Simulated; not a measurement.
The parent structure is NaF in the rock salt structure (space group Fm-3m, No. 225).

```xyz
2
Lattice="0.0000 2.3506 2.3506 2.3506 0.0000 2.3506 2.3506 2.3506 0.0000" Properties=species:S:1:pos:R:3 pbc="T T T"
Na     0.0000     0.0000     0.0000
F      2.3506     2.3506     2.3506
```

Cartesian axes are those of the cell as printed.

Level of theory: DFT with PBE, PAW potentials and a 420 eV plane-wave cutoff, no SOC.

Base values:

```
Quantity            Value
---------------  --------
Volume per atom  12.99 Å³
Pressure         0.00 GPa
```

One thing is altered: biaxial strain +0.50 %, plane normal [001], relaxed out of plane (Cartesian); in-plane vectors clamped, the third vector and the atoms free.

Problem. Predict the new volume per atom.

Solution. The volume per atom rises by 0.10 Å³ (12.99 Å³ → 13.09 Å³).

Problem. What happens to the pressure?

Solution. The pressure (mean of the normal stresses, compression positive) goes from zero to -0.32 GPa.

No phonon test of stability was made.
